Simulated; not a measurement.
A stack in vacuum: Au-slab (3×3 cell of the close-packed hexagonal face, 36 Au atoms in all) on MoS2 (√7×√7), started at antiparallel, shifted by (2/3,1/3) (MoS2 trigonal-prismatic (1H); with S of the lower layer towards Au of the upper; layers strained to one cell); the local minimum reached from a spacing of 2.9 Å, and another start can end elsewhere.

The numbers are results of PBE+D3(BJ) (plane waves to 420 eV, PAW), not measurements. Scalar-relativistic, without spin–orbit coupling; the runs are not spin-polarised. Its k-point mesh 5×5×1, Fermi–Dirac width 0.05 eV. A dipole correction is on.

Q: Predict its spacing, binding and band alignment.

A: 
| Quantity | Value |
|---|---|
| gap between facing atomic planes | 2.75 Å |
| step of the vacuum level across the stack (top less bottom) | +0.55 eV |
| in-plane strain of Au-slab against the same thin slab relaxed alone | -1.3 % |
| interaction energy of the frozen layers | -52.9 meV/Å² |
| interaction energy without the D3 term at this geometry | +6.1 meV/Å² |
| work functions of the lower and upper faces | 4.89 and 5.43 eV |
| estimate of the barrier from a rigid shift of the sheet's edges | withheld, since binding this strong or this close can mix the sheet's bands with the metal's |
| work function of the free Au-slab face | 5.31 eV |
| electron barrier by the Schottky–Mott rule, from the layers frozen as in the stack | 1.16 eV |
